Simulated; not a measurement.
System: β-phase GaSe (model structure). Method: PBE-D4 (plane waves, PAW).

Rigid layers of the crystal as relaxed at this level are moved apart or together:

```json
[
 {"run": "1", "k mesh": "12×12×4", "layer repeat (Å)": "7.675", "energy against free layers (meV/Å²)": "-19.67", "gap on the mesh (eV)": "0.683"},
 {"run": "2", "k mesh": "12×12×4", "layer repeat (Å)": "7.825", "energy against free layers (meV/Å²)": "-20.86", "gap on the mesh (eV)": "0.800"},
 {"run": "3", "k mesh": "12×12×2", "layer repeat (Å)": "7.975", "energy against free layers (meV/Å²)": "-20.90", "gap on the mesh (eV)": "0.924"},
 {"run": "4", "k mesh": "12×12×2", "layer repeat (Å)": "8.175", "energy against free layers (meV/Å²)": "-19.89", "gap on the mesh (eV)": "1.086"},
 {"run": "5", "k mesh": "12×12×2", "layer repeat (Å)": "8.475", "energy against free layers (meV/Å²)": "-17.25", "gap on the mesh (eV)": "1.307"},
 {"run": "6", "k mesh": "12×12×2", "layer repeat (Å)": "8.975", "energy against free layers (meV/Å²)": "-12.41", "gap on the mesh (eV)": "1.584"},
 {"run": "7", "k mesh": "12×12×2", "layer repeat (Å)": "9.975", "energy against free layers (meV/Å²)": "-5.88", "gap on the mesh (eV)": "1.881"},
 {"run": "8", "k mesh": "12×12×2", "layer repeat (Å)": "11.975", "energy against free layers (meV/Å²)": "-1.63", "gap on the mesh (eV)": "2.062"}
]
```

The lowest energy of these points lies at a layer repeat of 7.97 Å.

Spin–orbit coupling is not included.

A model structure was made by putting elements into a prototype or built by hand; here it ended with the formula and space group of a phase in our tables.

The program is a quantum-chemistry and plane-wave code.
